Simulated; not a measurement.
A 65-atom cell of Be interstitial in zinc-blende GaAs, charge +2, off equilibrium (a step of a relaxation). Calculation: PBE, PAW (plane waves to 420 eV). 2×2×2 shifted k-points, no spin polarisation. The relaxation began from host sites, with small random moves. Other starts of this defect can end lower.

```
65
Lattice="11.491 0.000 0.000 0.000 0.000 -11.491 0.000 11.491 0.000" Properties=species:S:1:pos:R:3 pbc="T T T"
Ga     0.037     0.006    -0.047
Ga     0.016     2.916    -2.912
Ga     2.924     2.886     0.028
Ga     2.869     0.004    -2.866
As     1.395     4.313    -1.393
As     1.440     1.436    -4.301
As     4.314     1.433    -1.443
As     4.312     4.304    -4.302
Ga    -0.025     5.717     0.047
Ga     0.007     8.616    -2.869
Ga     2.881     8.619    -0.003
Ga     2.880     5.750    -2.870
As     1.441    10.062    -1.434
As     1.443     7.189    -4.309
As     4.309     7.178    -1.428
As     4.302    10.055    -4.304
Ga    -0.008     0.004    -5.748
Ga    -0.006     2.900    -8.566
Ga     2.881     2.869    -5.747
Ga     2.868     0.000    -8.626
As     1.443     4.309    -7.188
As     1.455     1.486   -10.027
As     4.315     1.438    -7.176
As     4.301     4.312   -10.057
Ga     0.000     5.743    -5.737
Ga     0.001     8.613    -8.611
Ga     2.868     8.612    -5.749
Ga     2.880     5.750    -8.617
As     1.430    10.061    -7.182
As     1.445     7.184   -10.057
As     4.312     7.186    -7.190
As     4.302    10.060   -10.055
Ga     5.742     0.008     0.000
Ga     5.739     2.876    -2.878
Ga     8.631     2.905    -0.049
Ga     8.622    -0.008    -2.873
As     7.178     4.312    -1.444
As     7.185     1.442    -4.316
As    10.085     1.472    -1.399
As    10.064     4.309    -4.308
Ga     5.745     5.744     0.009
Ga     5.747     8.611    -2.877
Ga     8.610     8.616     0.000
Ga     8.627     5.748    -2.874
As     7.178    10.050    -1.431
As     7.174     7.178    -4.310
As    10.048     7.176    -1.435
As    10.049    10.060    -4.313
Ga     5.743     0.000    -5.737
Ga     5.753     2.874    -8.613
Ga     8.620     2.867    -5.753
Ga     8.626    -0.005    -8.617
As     7.186     4.317    -7.181
As     7.188     1.433   -10.060
As    10.047     1.440    -7.182
As    10.045     4.304   -10.114
Ga     5.742     5.753    -5.741
Ga     5.751     8.613    -8.614
Ga     8.615     8.611    -5.750
Ga     8.621     5.754    -8.615
As     7.189    10.060    -7.182
As     7.191     7.183   -10.052
As    10.054     7.182    -7.191
As    10.051    10.054   -10.063
Be     0.010     2.827    -0.037
```

### Question
Which atoms (counted from 1) feel the largest forces, and how much energy is released by the end of this relaxation?

### Answer

| atom | Fx | Fy | Fz | size (eV/Å) |
|---|---|---|---|---|
| Ga9 | 0.17 | 1.13 | -0.30 | 1.18 |
| Ga35 | -0.96 | -0.26 | 0.31 | 1.04 |
| Ga1 | -0.10 | -0.57 | 0.64 | 0.87 |
| As22 | -0.57 | 0.21 | -0.54 | 0.81 |
| Ga20 | 0.44 | -0.40 | 0.50 | 0.78 |
| As56 | 0.27 | -0.50 | 0.40 | 0.70 |
Relaxation lowers the energy by 0.37 eV.
